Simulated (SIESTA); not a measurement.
SIESTA run on BeO (P6_3mc, 8 atoms in the cell): relaxation of cell and atoms.

Method of the run: GGA PBE, numerical atomic orbitals DZP, PseudoDojo PBE standard norm-conserving potentials (rewritten from UPF to PSML) in SIESTA 5.4.2.

```
CELL_PARAMETERS angstrom
      2.74366     0.00000     0.00000
     -1.37183     2.37608     0.00000
      0.00000     0.00000     8.98205
ATOMIC_POSITIONS crystal
  Be 0.00000 0.00000 0.00000
  Be 0.00000 0.00000 0.50000
  Be 0.66667 0.33333 0.75018
  Be 0.33333 0.66667 0.25018
  O  0.00000 0.00000 0.81216
  O  0.00000 0.00000 0.31216
  O  0.66667 0.33333 0.56329
  O  0.33333 0.66667 0.06329
```

Reference input (self-consistent single point, DFT, GGA PBE, numerical atomic orbitals DZP, PseudoDojo PBE standard norm-conserving potentials (rewritten from UPF to PSML)): XC.functional = GGA; XC.authors = PBE; potentials = PseudoDojo PBE standard; PAO.BasisSize = DZP; PAO.EnergyShift = 0.01 Ry; MeshCutoff = 400 Ry; kgrid.MonkhorstPack = 7 7 2; OccupationFunction = MP; OccupationMPOrder = 0; ElectronicTemperature = 3156.43 K; PAO.Polarization.NonPerturbative = true; MaxSCFIterations = 150. This run's input differs from it in these lines:

```diff
@@ -49,2 +49,7 @@
 Diag.ParallelOverK           true
+MD.TypeOfRun                 FIRE
+MD.Steps                     40
+MD.MaxForceTol               0.02 eV/Ang
+MD.VariableCell              true
+MD.MaxStressTol              0.05 GPa
 WriteForces                  true
```

Output (repeated stretches shortened):

```
        iscf     Eharris(eV)        E_KS(eV)     FreeEng(eV)     dDmax    Ef(eV) dHmax(eV)
   scf:    1    -3287.940297    -3327.693237    -3327.693237  0.733022-12.466272  3.408574
   scf:    2    -3329.160535    -3328.548161    -3328.548161  0.079774-12.158384  1.428182
   scf:    3    -3328.729247    -3328.684672    -3328.684672  0.059696-11.694493  0.963386
   scf:    4    -3328.698373    -3328.692301    -3328.692301  0.081915-11.043613  0.028213
   scf:    5    -3328.692283    -3328.692319    -3328.692319  0.002324-11.055283  0.009955
   scf:    6    -3328.692329    -3328.692324    -3328.692324  0.000121-11.054909  0.008164
   scf:    7    -3328.692342    -3328.692336    -3328.692336  0.000390-11.055686  0.000545
   scf:    8    -3328.692336    -3328.692336    -3328.692336  0.000090-11.055993  0.000396
SCF Convergence by DM+H criterion
max |DM_out - DM_in|         :     0.0000896590
max |H_out - H_in|      (eV) :     0.0003962190
SCF cycle converged after 8 iterations

Using DM_out to compute the final energy and forces

siesta: E_KS(eV) =            -3328.6923

siesta: E_KS - E_eggbox =     -3328.6923

siesta: Atomic forces (eV/Ang):
     1   -0.000010    0.000005    0.284705
   [... lines left out ...]
siesta: Pressure (static):        -59.96215709  kBar
siesta: Pressure (total):        -59.96215709  kBar
No target stress found, assuming hydrostatic MD.TargetPressure.
Target stress (kBar)
outcell: Cell volume (Ang**3)        :     55.7958
        iscf     Eharris(eV)        E_KS(eV)     FreeEng(eV)     dDmax    Ef(eV) dHmax(eV)
siesta: Pressure (static):         -0.88907689  kBar
siesta: Pressure (total):         -0.88907689  kBar
   [... lines left out ...]
outcell: Cell angles (23,13,12) (deg):     90.0000     90.0000    120.0059
outcell: Cell volume (Ang**3)        :     55.7958

siesta: Program's energy decomposition (eV):
siesta: FreeEng =     -3328.800143

siesta: Stress tensor (static) (eV/Ang**3):
siesta:    -0.000200   -0.000022    0.000000
siesta:    -0.000022   -0.000225   -0.000000
siesta:     0.000000   -0.000000    0.002089

siesta: Constrained stress tensor (static) (eV/Ang**3):
siesta:    -0.000200   -0.000022    0.000000
siesta:    -0.000022   -0.000225   -0.000000
siesta:     0.000000   -0.000000    0.002089

siesta: Cell volume =         55.795839 Ang**3

siesta: Pressure (static):
siesta:                Solid            Molecule  Units
siesta:          -0.00000604         -0.00000411  Ry/Bohr**3
siesta:          -0.00055492         -0.00037762  eV/Ang**3
siesta:          -0.88907689         -0.60501582  kBar
```

The relaxation ended unconverged. 

The starting cell was generated: these elements placed on a structure prototype, without a prior relaxation; it need not be a known phase or ordering of this composition. Its lattice was rescaled by a random factor within 2.5 % of one. Values carry the incompleteness of an atom-centred basis.

Cost on one core of a shared machine: roughly 7 min.
